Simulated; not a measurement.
Worked example: self-consistent single point of Hf (Fm-3m, 1 atom in the cell) in the unnamed code.

Level of theory: LDA (PW92) with spin-orbit coupling, default PAW files made with PBE (plane waves; the unnamed code).

```xyz
1
Lattice="0.0000 2.2200 2.2200 2.2200 0.0000 2.2200 2.2200 2.2200 0.0000" Properties=species:S:1:pos:R:3 pbc="T T T"
Hf     0.0000     0.0000     0.0000
```

Reference input (self-consistent single point, DFT, LDA (PW92), plane waves, default PAW files made with PBE): kpoints.mp_grid.grid = 13 13 13; hamiltonian.xc = lda; hamiltonian.pseudopotentials = {kind: paw} (the program's default PAW files); scf.occupations.method = fermi_dirac; scf.occupations.width = 0.05 eV. This run's input differs from it in these lines:

Unnamed-code input:
```diff
@@ -13,2 +13,5 @@
   pseudopotentials: { kind: paw }
+magnetization:
+  noncollinear: true
+  spin_orbit: true
 scf:
```

Output (repeated stretches shortened):

```
SCF iter   1: F=—  HF=-15494.687686 eV  |F-HF|=—  |Δ(HF+E_count)|=         —  Δρ=3.09e-2  dr2=2.51e-1  dr2_m=0.00e0 (ungated)  ethr=3.10e-3  |M|=0.00e0 ∫|m|=0.00e0 μB  |m|>n=0.0e0 m-floor=0.0e0 τ_xc=0.0e0  β_m=0.30  ⟨swp⟩=5.9  Hψ=6169  notcnv=0
all-band conjugate gradients solve this SCF's bands
preconditioner: auto → none
   [... lines left out ...]
SCF iter   6: F=—  HF=-15494.587544 eV  |F-HF|=—  |Δ(HF+E_count)|=   2.68e-5  Δρ=5.38e-5  dr2=4.82e-7  dr2_m=0.00e0 (ungated)  ethr=3.41e-7  |M|=0.00e0 ∫|m|=0.00e0 μB  |m|>n=0.0e0 m-floor=0.0e0 τ_xc=0.0e0  β_m=0.82  ⟨swp⟩=2.0  Hψ=2162  notcnv=0  defer=196
SCF iter   7: F=-15494.587544 eV  HF=-15494.587544 eV  |F-HF|=4.42e-10  |Δ(HF+E_count)|=   1.09e-8  Δρ=5.03e-6  dr2=2.49e-9  dr2_m=0.00e0 (ungated)  ethr=3.85e-10  |M|=0.00e0 ∫|m|=0.00e0 μB  |m|>n=0.0e0 m-floor=0.0e0 τ_xc=0.0e0  ⟨swp⟩=9.2  Hψ=6727  notcnv=0
SCF 1 converged in 7 iterations: F = -15494.587544 eV  dr2 = 2.49e-9
Magnetization: |M| = 0.0000 μB,  M = (+0.0000, +0.0000, +0.0000) μB
Absolute magnetization: 0.0000 μB (∫|m|)
  site 0: m = (+0.0000, +0.0000, +0.0000) μB, |m| = 0.0000 μB  (R = 1.30 Å)
Free energy (F): -15494.587544 eV
Internal energy: -15494.575364 eV  (E = F + TS)
E sigma→0 (E₀):  -15494.581454 eV
Entropy (-TS):   -0.012180 eV (-12.180 meV/atom)
Fermi energy:    19.856817 eV
--- Forces (eV/Å), atoms counted from 1 ---
  atom   1  Hf     0.00000000    -0.00000000    -0.00000000
--- Stress (GPa, compression-positive) ---
       -5.833763       0.000000      -0.000000
        0.000000      -5.833763      -0.000000
        0.000000       0.000000      -5.833763
  P = ⅓ Tr σ = -5.8338 GPa (-58.338 kbar)
  The stress holds the Pulay correction. Without it, at fixed plane waves, as pw.x and ABINIT print it: P = -5.8656 GPa
```

The run converged in 7 iterations. Against the reference run the pressure goes from -5.50 to -5.83 GPa.

The starting cell comes from a database of published, mostly measured structures (it also holds non-ambient and calculated ones), without a prior relaxation at this level. With a pressure of about -6 GPa the cell is away from its equilibrium volume at this level. The unnamed code's pressure includes its estimate of the finite-basis (Pulay) stress.
